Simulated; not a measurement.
Base system: ZnInGaO₄ (space group R3m, No. 160; a = 3.356 Å, c = 26.114 Å (hexagonal axes)). This is an ordered model cell with Ga and Zn in separate layers; in the real crystal they are mixed on one kind of site.

The values are results of PBE (plane waves to 420 eV, PAW, no spin-orbit coupling), earlier PAW set, not measurements.

For the base:

| Property | Result |
|---|---|
| Lattice parameter a | 3.356 Å |
| Band gap | 1.11 eV |
| Valence-band top at Γ | 0.00, 0.00, -0.48 eV |

Now apply this change: cell and atoms relaxed at a pressure of 0.9 GPa.

How does this affect the lattice parameter a?

The lattice parameter a falls by 0.006 Å (3.356 Å → 3.350 Å).

How does this affect the band gap?

The band gap rises by 0.023 eV (1.11 eV → 1.14 eV).

How does this affect the valence-band top at Γ?

The valence-band top at Γ (three highest levels, from the VBM) becomes 0.00, 0.00, -0.49 eV (base: 0.00, 0.00, -0.48 eV).

Load acts through the strain it causes; cell and atoms are relaxed under it. Stability against distortions was not tested.

The program is a code for electronic structure.
